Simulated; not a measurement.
A structure of Al 3C slid on a slip plane off equilibrium:

```yaml
crystal:
  lattice:
    - [2.85772, 0.00000, 0.00000]
    - [-1.42886, 2.47486, 0.00000]
    - [0.28577, 0.00000, 20.99990]
  atoms:
    - { symbol: Al, position: [0.00000, 0.00000, 0.00000] }
    - { symbol: Al, position: [0.32222, 0.66667, 0.11111] }
    - { symbol: Al, position: [0.64445, 0.33333, 0.22222] }
    - { symbol: Al, position: [0.96667, 0.00000, 0.33333] }
    - { symbol: Al, position: [0.28889, 0.66667, 0.44444] }
    - { symbol: Al, position: [0.61111, 0.33333, 0.55556] }
    - { symbol: Al, position: [0.93333, 0.00000, 0.66667] }
    - { symbol: Al, position: [0.25556, 0.66667, 0.77778] }
    - { symbol: Al, position: [0.57778, 0.33333, 0.88889] }
```

All values below come from PBE (plane waves to 420 eV, PAW). No spin–orbit coupling. Its k-point mesh 27×27×5, Fermi–Dirac width 0.1 eV.

Problem. What forces act on the atoms (eV/Å, in the order given)?

Solution. 
| atom | Fx | Fy | Fz |
|---|---|---|---|
| Al1 | -0.145 | -0.043 | 0.081 |
| Al2 | -0.010 | 0.004 | 0.001 |
| Al3 | 0.006 | 0.000 | -0.001 |
| Al4 | -0.001 | 0.000 | 0.000 |
| Al5 | 0.000 | 0.000 | 0.000 |
| Al6 | 0.001 | 0.000 | 0.000 |
| Al7 | -0.006 | 0.000 | 0.001 |
| Al8 | 0.010 | -0.004 | -0.001 |
| Al9 | 0.145 | 0.043 | -0.081 |
